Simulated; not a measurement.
## ZnGeP2: response to strain

Take ZnGeP₂ in the chalcopyrite structure (space group I-42d, No. 122) as the base.

```yaml
crystal:
  lattice:
    - [-2.68698, 2.68698, 5.31275]
    - [2.68698, -2.68698, 5.31275]
    - [2.68698, 2.68698, -5.31275]
  atoms:
    - { symbol: Zn, position: [0.00000, 0.00000, 0.00000] }
    - { symbol: Zn, position: [0.75000, 0.25000, 0.50000] }
    - { symbol: Ge, position: [0.50000, 0.50000, 0.00000] }
    - { symbol: Ge, position: [0.25000, 0.75000, 0.50000] }
    - { symbol: P, position: [0.87500, 0.87461, 0.49961] }
    - { symbol: P, position: [0.12539, 0.62500, 0.00039] }
    - { symbol: P, position: [0.37500, 0.37539, 0.50039] }
    - { symbol: P, position: [0.62461, 0.12500, 0.99961] }
```

Cartesian axes are those of the cell as printed.

Strains are applied to the cell and any free atomic positions relax.

Level of theory: plane-wave PAW DFT at the LDA level (unnamed code 420 eV), without spin-orbit coupling.

Candidates:
(a) tensor shear ε_xz = +1.60 %
(b) tensor shear ε_xz = +0.40 %
(c) tensor shear ε_xz = +1.20 %
(d) tensor shear ε_xz = +2.00 %

Notes on the quantities. energy relative to the base: free energy F.

Q: Order them by energy relative to the base, highest first.

A: (d) tensor shear ε_xz = +2.00 % (+6.7 meV/atom), (a) tensor shear ε_xz = +1.60 % (+4.3 meV/atom), (c) tensor shear ε_xz = +1.20 % (+2.4 meV/atom), (b) tensor shear ε_xz = +0.40 % (+0.3 meV/atom)

Stability against distortions was not tested.
